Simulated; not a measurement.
Data:

```
AlP
1.0
   -0.02727     2.71896     2.71896
    2.71896    -0.02727     2.71896
    2.71896     2.71896    -0.02727
Al P
1 1
Cartesian
  0.00411   0.00411   0.00411
  4.05389   4.05389   4.05389
```

These are r2SCAN with spin-orbit coupling, rigid bands (plane waves, PAW) values and carry that method's errors. Condition of this run: uniaxial stress along [111] of 2 GPa (compression positive) (the target of the relaxation). How the cell was made: cell and atoms relaxed with r2SCAN, then loaded as said.

### Question
What conductivity effective mass do dilute electrons have at 300 K, from the conductivity averaged over directions?

### Answer
0.34 mₑ.

### Question
Predict the hole conductivity mass (n e² τ/σ) at 300 K, with σ averaged over directions.

### Answer
0.53 mₑ. This average hides a strong anisotropy: under this stress, holes are much lighter along [111] than across it.

### Question
And the band gap?

### Answer
1.82 eV at this level; semilocal functionals usually fall short of the measured gap.

Rigid bands, one relaxation time for all states, no polarons.
